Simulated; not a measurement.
# Ti3Al, response to strain

Base system: Ti$_{3}$Al (space group P6_3/mmc, No. 194; a = 5.755 Å, c = 4.655 Å). Axes: x lies along a and z along c of the hexagonal cell.

Strains are applied to the cell and any free atomic positions relax; under biaxial strain the out-of-plane vector relaxes too; under stress the whole cell relaxes.

Computed with PBE, PAW, 420 eV (no spin-orbit coupling), earlier PAW set.

Notes on the quantities. pressure: mean of the normal stresses, compression positive.

```csv
case,pressure,shortest interatomic distance,space group
base,0.0 GPa,2.824 Å,P6_3/mmc (No. 194)
"biaxial strain +0.48 %, plane normal [001], relaxed out of plane",-0.7 GPa,2.838 Å,P6_3/mmc (No. 194)
"biaxial strain +0.71 %, plane normal [001], relaxed out of plane",___,___,P6_3/mmc (No. 194)
"biaxial strain +2.13 %, plane normal [001], relaxed out of plane",-3.0 GPa,2.838 Å,P6_3/mmc (No. 194)
"biaxial strain +2.51 %, plane normal [001], relaxed out of plane",-3.4 GPa,2.837 Å,P6_3/mmc (No. 194)
"biaxial strain +3.09 %, plane normal [001], relaxed out of plane",-4.0 GPa,2.835 Å,P6_3/mmc (No. 194)
isotropic strain −2.87 %,11.8 GPa,2.742 Å,P6_3/mmc (No. 194)
uniaxial strain ε_yy = −4.87 %,6.3 GPa,2.742 Å,Cmcm (No. 63)
"uniaxial stress, 8 GPa compression along z",–,2.772 Å,P6_3/mmc (No. 194)
```

Some entries are withheld; estimate them.


- biaxial strain +0.71 %, plane normal [001], relaxed out of plane, pressure: -1.1 GPa
- biaxial strain +0.71 %, plane normal [001], relaxed out of plane, shortest interatomic distance: 2.841 Å

Beyond what the load breaks, stability against distortions was not tested. The final runs are not spin-polarised.
